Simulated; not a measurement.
Reference: ZnS (F-43m), r2SCAN with spin-orbit coupling, rigid bands (plane waves, PAW); axes and stresses refer to this cell.

```xyz
2
Lattice="0.0000 2.6783 2.6783 2.6783 0.0000 2.6783 2.6783 2.6783 0.0000" Properties=species:S:1:pos:R:3 pbc="T T T"
Zn     0.0000     0.0000     0.0000
S      1.3391     1.3391     1.3391
```

The band gap comes out as 2.77 eV. The Seebeck coefficient, n-type 1e19 cm⁻³ is -117 μV/K and the Seebeck coefficient, p-type 1e19 cm⁻³ is 386 μV/K.

Question: Change: biaxial stress in (001) of 2 GPa (compression positive). What happens to band gap, Seebeck coefficient, n-type 1e19 cm⁻³, Seebeck coefficient, p-type 1e19 cm⁻³?

Answer: band gap moves little, to 2.79 eV; Seebeck coefficient, n-type 1e19 cm⁻³ moves little, to -118 μV/K; Seebeck coefficient, p-type 1e19 cm⁻³ decreases to 338 μV/K.

Question: Change: uniaxial stress along [001] of 1 GPa (compression positive). What happens to band gap, Seebeck coefficient, n-type 1e19 cm⁻³, Seebeck coefficient, p-type 1e19 cm⁻³?

Answer: band gap moves little, to 2.74 eV; Seebeck coefficient, n-type 1e19 cm⁻³ moves little, to -118 μV/K; Seebeck coefficient, p-type 1e19 cm⁻³ shrinks to 329 μV/K.

Question: Change: uniaxial stress along [110] of -3 GPa (compression positive). What happens to band gap, Seebeck coefficient, n-type 1e19 cm⁻³, Seebeck coefficient, p-type 1e19 cm⁻³?

Answer: band gap shrinks to 2.62 eV; Seebeck coefficient, n-type 1e19 cm⁻³ moves little, to -116 μV/K; Seebeck coefficient, p-type 1e19 cm⁻³ decreases to 333 μV/K.

Seebeck coefficients are for the stated density at 300 K, with one relaxation time for all states and whether or not that doping can be reached. Stresses and pressures are the targets of the relaxation.  The structure type is held under load, also where the real crystal would transform.
